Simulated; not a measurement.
The starting structures come from a database of crystals and need not be the phases stable at ambient conditions.

By PBEsol, the system below comes out a metal.

```yaml
crystal:
  lattice:
    - [2.44802, 0.00000, 0.00000]
    - [-1.22401, 2.12005, 0.00000]
    - [0.00000, 0.00000, 4.07281]
  atoms:
    - { symbol: Ni, position: [0.33333, 0.66667, 0.25000] }
    - { symbol: Ni, position: [0.66667, 0.33333, 0.75000] }
```

Space group of this cell: P6_3/mmc, hcp (Mg type). The cell is taken as given; by PBEsol its mean pressure is -3.2 GPa.

Signs of the converged moments (0: under 0.4 μB), in the order of the atoms: + +.

These are PBEsol (plane waves, PAW) values and carry that method's errors.

The current runs along the normal of the first two printed vectors; no spin-orbit coupling. Scaled by the factor s: the length along the current (ions clamped). Meshes 30×30×14 and 48×48 across the current in all rows.

```json
[
 {"s": "0.97", "mean pressure (GPa)": "3.8", "ballistic conductance per area (both spins) (× 10¹⁵ S/m²)": "1.87"},
 {"s": "1.00", "mean pressure (GPa)": "-3.2", "ballistic conductance per area (both spins) (× 10¹⁵ S/m²)": "1.79"},
 {"s": "1.03", "mean pressure (GPa)": "-8.7", "ballistic conductance per area (both spins) (× 10¹⁵ S/m²)": "?"}
]
```

Q: Take the slope of the ballistic conductance per area (both spins) against ln s from the two given rows, extrapolate to s = 1.03, and say what the run there gives.

A: Slope = (1.87 − 1.79) / ln 0.97 = -2.63 × 10¹⁵ S/m². The line gives 1.79 + (-2.63) × ln 1.03 = 1.71 × 10¹⁵ S/m². The run gives 1.69 × 10¹⁵ S/m², close to the line; the small difference left is comparable to the rounding of the rows.
